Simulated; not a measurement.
Structures of equal composition on the (111) surface of fcc Au: a layer of Ru in place of the second plane; a layer of Ru in place of the third plane. The slabs share one bottom face, and each structure is named by its start. These are constructed structures in small cells; real faces may alloy, dewet or reconstruct in larger ones, and not all known structures of the face are among them. Slabs of about 12 Å with all that they carry, Fermi-Dirac smearing of 0.1 eV. Bottom of the slabs: a bare face, its two planes held. Relaxed from the named starts with such symmetry as they have, on meshes of like density; energies extrapolated to zero smearing; no spin-orbit coupling, no U. Spin-polarised runs, if any, are marked in brackets, and their order is one that fits the cell; the others ran without spin.

Method: PBE (plane waves to 420 eV, PAW).

### Question
Put the candidates in order of energy per 1x1 cell, lowest first, for PBE.

### Answer
a layer of Ru in place of the third plane (0.000 eV), a layer of Ru in place of the second plane (0.156 eV)
